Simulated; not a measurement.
We look at the formation energy of CoMo (P4/mmm) from the elements. Reaction: Co (hcp) + Mo (bcc) → CoMo (P4/mmm). Negative: the products are lower in energy. The value is per atom of the solid.

CoMo (P4/mmm), 2 atoms in the cell; this is a structure built by hand that this text hasn't matched to a measured one; spin state with PBE: no moments, k-point mesh 18×18×14 on the run's own vectors.
```xyz
2
Lattice="2.6460 0.0000 0.0000 0.0000 2.6460 0.0000 0.0000 0.0000 3.6992" Properties=species:S:1:pos:R:3 pbc="T T T"
Co     0.0000     0.0000     0.0000
Mo     1.3230     1.3230     1.8496
```

Co (hcp, P6₃/mmc), 2 atoms in the cell; spin state with PBE: parallel moments, net moment 3.2 μB a cell, k-point mesh 30×30×16 on the run's own vectors. Conventional cell: a = 2.493 Å, b = 2.493 Å, c = 4.037 Å, α = 90.00°, β = 90.00°, γ = 120.00°.

Mo (bcc, Im-3m), 1 atom in the cell; spin state with PBE: run without spin, k-point mesh 26×26×26 on the run's own vectors. Conventional cell: a = 3.161 Å, b = 3.161 Å, c = 3.161 Å, α = 90.00°, β = 90.00°, γ = 90.00°.

All numbers come from an electronic-structure code, plane waves with PAW, the program's default PAW set, cutoff 420 eV, 500 eV for r2SCAN. The structures are at rest with PBE; other levels are single points on them. Neutral cells; Fermi-Dirac smearing of at most 0.10 eV in the solids, energies taken to zero width. The lattices are those relaxed with PBE, so at other levels the solids can be strained, which adds to the spread. A dispersion term (D3(BJ), or D4 for r2SCAN) was computed beside these levels and is taken off wherever the name lacks it. Static lattices, no vibrational contributions. No search over spin orders was made beyond those shown. The state moves with the level: Co (hcp) has a net moment of 3.5 μB with r2SCAN and 3.2 μB with PBE.

Q: What value does PBE give?

A: 0.03 eV/atom, for Co (hcp) + Mo (bcc) → CoMo (P4/mmm).

Q: List the value at the remaining levels and say how far they part.

A: 
```csv
Method,value (eV/atom),less PBE
r2SCAN,0.17,0.14
```

The levels span 0.14 eV/atom, from PBE (0.03) to r2SCAN (0.17).
